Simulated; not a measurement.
Data:

```
CELL_PARAMETERS angstrom
     -0.03577     2.81102     2.81102
      2.81102    -0.03577     2.81102
      2.81102     2.81102    -0.03577
ATOMIC_POSITIONS crystal
  Ge 0.49903 0.49903 0.49903
  Ge 0.75097 0.75097 0.75097
```

Calculation: PBEsol, rigid bands (plane waves, PAW, scalar-relativistic). Condition of this run: uniaxial stress along [111] of 2 GPa (compression positive) (the target of the relaxation). How the cell was made: cell and atoms relaxed with PBEsol, then loaded as said.

Is this a good metal at this level?

No. No gap shows, but r2SCAN opens one on the same cell, so the missing gap may be the functional's error (that test had no spin-orbit coupling). N(E_F) = 0.027 states/eV a cell at 300 K and the Drude plasma energy along each Cartesian axis is 0.61 eV, far under that of a simple or noble metal. Both figures are rough: the 14×14×14 k-mesh barely resolves so small a Fermi surface, and a mesh of every second point shows a gap.

Spin-orbit coupling is left out; it can open or close a small gap.
